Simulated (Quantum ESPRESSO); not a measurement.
## A self-consistent single point of InN (P6_3mc, 8 atoms in the cell) with Quantum ESPRESSO

Level of theory: PBE, GBRV 1.5 ultrasoft (PBE) pseudopotentials (plane waves; Quantum ESPRESSO).

The input file:

```fortran
&CONTROL
 calculation = 'scf',
 prefix = 'InN',
 outdir = './tmp',
 pseudo_dir = './',
 tprnfor = .true.,
 tstress = .true.,
/
&SYSTEM
 ibrav = 4,
 celldm(1) = 6.426242153,
 celldm(3) = 3.27374392209,
 nat = 8,
 ntyp = 2,
 ecutwfc = 40,
 ecutrho = 200,
 occupations = 'smearing',
 smearing = 'fermi-dirac',
 degauss = 0.0073499,
/
&ELECTRONS
 conv_thr = 1.0d-10,
/
ATOMIC_SPECIES
In   114.8180  in_pbe_v1.4.uspp.F.UPF
N     14.0070  n_pbe_v1.2.uspp.F.UPF
ATOMIC_POSITIONS {angstrom}
In    0.000000000    0.000000000    0.000000000
In    0.000000000    0.000000000    5.566381000
In    1.700310450    0.981674696    8.351575397
In    0.000000000    1.963349391    2.785194397
N     0.000000000    0.000000000    9.041583986
N     0.000000000    0.000000000    3.475202986
N     1.700310450    0.981674696    6.270973507
N     0.000000000    1.963349391    0.704592507
K_POINTS {automatic}
9 9 3  0 0 0
```

Output, abridged:

```
     G-vector sticks info
     --------------------
     sticks:   dense  smooth     PW     G-vecs:    dense   smooth      PW
     Sum         571     451    139                35945    25711    4349

     bravais-lattice index     =            4
     lattice parameter (alat)  =       6.4262  a.u.
     unit-cell volume          =     752.3962 (a.u.)^3
     number of atoms/cell      =            8
     number of atomic types    =            2
     number of electrons       =        72.00
     number of Kohn-Sham states=           43
     kinetic-energy cutoff     =      40.0000  Ry
     charge density cutoff     =     200.0000  Ry
     scf convergence threshold =      1.0E-10
     mixing beta               =       0.7000
     number of iterations used =            8  plain     mixing
     Exchange-correlation= SLA  PW   PBE  PBE
                           (   1   4   3   4   0   0   0)

     crystal axes: (cart. coord. in units of alat)
               a(1) = (   1.000000   0.000000   0.000000 )
               a(2) = (  -0.500000   0.866025   0.000000 )
               a(3) = (   0.000000   0.000000   3.273744 )

     reciprocal axes: (cart. coord. in units 2 pi/alat)
               b(1) = (  1.000000  0.577350 -0.000000 )
               b(2) = (  0.000000  1.154701  0.000000 )
               b(3) = (  0.000000 -0.000000  0.305461 )

     ./in_pbe_v1.4.uspp.F.UPF
     Pseudo is Ultrasoft + core correction, Zval = 13.0
     Using radial grid of  889 points,  6 beta functions with:
     Q(r) pseudized with  6 coefficients,  rinner =    1.400   1.400   1.400
                                                       1.400   1.400

     ./n_pbe_v1.2.uspp.F.UPF
     Pseudo is Ultrasoft + core correction, Zval =  5.0
     Using radial grid of  729 points,  4 beta functions with:
     Q(r) pseudized with  8 coefficients,  rinner =    0.900   0.900   0.900

     atomic species   valence    mass     pseudopotential
     In               13.00   114.81800     In( 1.00)
     N                 5.00    14.00700     N ( 1.00)

     12 Sym. Ops. (no inversion) found ( 6 have fractional translation)

   Cartesian axes

     site n.     atom                  positions (alat units)
         1        In     tau(   1) = (   0.0000000   0.0000000   0.0000000  )
         2        In     tau(   2) = (   0.0000000   0.0000000   1.6368720  )
         3        In     tau(   3) = (   0.5000000   0.2886751   2.4558972  )
         4        In     tau(   4) = (   0.0000000   0.5773503   0.8190253  )
         5        N      tau(   5) = (   0.0000000   0.0000000   2.6588039  )
         6        N      tau(   6) = (   0.0000000   0.0000000   1.0219319  )
         7        N      tau(   7) = (   0.5000000   0.2886751   1.8440672  )
         8        N      tau(   8) = (   0.0000000   0.5773503   0.2071953  )

     number of k points=    24  Fermi-Dirac smearing, width (Ry)=  0.0073
                       cart. coord. in units 2pi/alat
        k(    1) = (   0.0000000   0.0000000   0.0000000), wk =   0.0082305
        k(    2) = (   0.0000000   0.0000000   0.1018202), wk =   0.0164609
        k(    3) = (   0.0000000   0.1283001   0.0000000), wk =   0.0493827
   [... 21 lines left out ...]

     Dense  grid:    35945 G-vectors     FFT dimensions: (  30,  30,  96)

     Smooth grid:    25711 G-vectors     FFT dimensions: (  25,  25,  90)

     Initial potential from superposition of free atoms

     starting charge      66.0000, renormalised to      72.0000

     Self-consistent Calculation

     iteration #  1     ecut=    40.00 Ry     beta= 0.70
     Davidson diagonalization with overlap
     ethr =  1.00E-02,  avg # of iterations =  3.0

     total energy              =    -609.95121309 Ry
     estimated scf accuracy    <       8.88811747 Ry

     iteration #  2     ecut=    40.00 Ry     beta= 0.70
     Davidson diagonalization with overlap
     ethr =  1.00E-02,  avg # of iterations =  2.0

     total energy              =    -612.94949746 Ry
     estimated scf accuracy    <       6.68117648 Ry

     iteration #  3     ecut=    40.00 Ry     beta= 0.70
     Davidson diagonalization with overlap
     ethr =  9.28E-03,  avg # of iterations =  2.0

     total energy              =    -614.29924053 Ry
     estimated scf accuracy    <       0.18028339 Ry

   [... 7 blocks of this kind left out ...]

     iteration # 11     ecut=    40.00 Ry     beta= 0.70
     Davidson diagonalization with overlap
     ethr =  1.76E-10,  avg # of iterations =  2.0

     total energy              =    -614.33252093 Ry
     estimated scf accuracy    <          5.3E-09 Ry

     iteration # 12     ecut=    40.00 Ry     beta= 0.70
     Davidson diagonalization with overlap
     ethr =  7.40E-12,  avg # of iterations =  3.4

     End of self-consistent calculation

          k = 0.0000 0.0000 0.0000 (  3235 PWs)   bands (ev):

    -4.2181  -4.1535  -4.1340  -4.0894  -2.3710  -2.3526  -2.3526  -2.3099
    -2.3099  -2.2563  -2.2563  -2.2337  -2.2337  -1.8808  -1.8808  -1.8533
    -1.8533  -1.7902  -1.7902  -1.7370  -1.7370  -1.6473  -1.6107  -0.0533
     4.7400   7.6343   7.6530  10.2678  10.2678  10.7419  10.7419  10.7830
    10.7830  11.1975  11.2337  11.2846  11.2846  13.6894  13.9430  14.7064
    18.2317  18.5631  18.9613

          k = 0.0000 0.0000 0.1018 (  3234 PWs)   bands (ev):

    -4.1959  -4.1541  -4.1386  -4.1061  -2.3429  -2.3429  -2.3219  -2.3219
    -2.3031  -2.2501  -2.2501  -2.2391  -2.2391  -2.0705  -1.8744  -1.8744
    -1.8611  -1.8611  -1.7750  -1.7750  -1.7489  -1.7489  -1.0059  -0.3618
     5.2081   6.3131   8.9615  10.1557  10.3326  10.3326  10.5115  10.5115
    11.0202  11.0202  11.2128  11.2128  12.1778  13.0541  14.3567  14.6278
    18.2268  18.3130  19.6426

   [... 22 blocks of this kind left out ...]

     the Fermi energy is    11.5211 ev

!    total energy              =    -614.33252093 Ry
     estimated scf accuracy    <          4.8E-11 Ry
     smearing contrib. (-TS)   =      -0.00029256 Ry
     internal energy E=F+TS    =    -614.33222836 Ry

     The total energy is F=E-TS. E is the sum of the following terms:
     one-electron contribution =    -137.98470255 Ry
     hartree contribution      =     134.05824578 Ry
     xc contribution           =    -173.60773535 Ry
     ewald contribution        =    -436.79803625 Ry

     convergence has been achieved in  12 iterations

     Forces acting on atoms (cartesian axes, Ry/au):

     atom    1 type  1   force =     0.00000000   -0.00000000    0.00142407
     atom    2 type  1   force =    -0.00000000   -0.00000000    0.00142407
     atom    3 type  1   force =    -0.00000000   -0.00000000   -0.00055416
     atom    4 type  1   force =    -0.00000000   -0.00000000   -0.00055416
     atom    5 type  2   force =     0.00000000   -0.00000000    0.00393084
     atom    6 type  2   force =     0.00000000    0.00000000    0.00393084
     atom    7 type  2   force =     0.00000000    0.00000000   -0.00480075
     atom    8 type  2   force =     0.00000000    0.00000000   -0.00480075

     Total force =     0.009037     Total SCF correction =     0.000030

          total   stress  (Ry/bohr**3)                   (kbar)     P=      222.22
   0.00153494   0.00000000   0.00000000          225.80        0.00        0.00
   0.00000000   0.00153494   0.00000000            0.00      225.80        0.00
   0.00000000   0.00000000   0.00146198            0.00        0.00      215.06

   JOB DONE.
```

The run converged in 12 iterations.

The starting cell was generated: these elements placed on a structure prototype, without a prior relaxation; it need not be a known phase or ordering of this composition. Its lattice was rescaled by a random factor within 2.5 % of one. With a pressure of about 22 GPa the cell is away from its equilibrium volume at this level. The run gives no clean gap (levels at the Fermi energy touch, overlap or are partly filled at this smearing), which alone does not show that the compound is a metal.

Cost on one core of a shared machine: roughly 2 min.
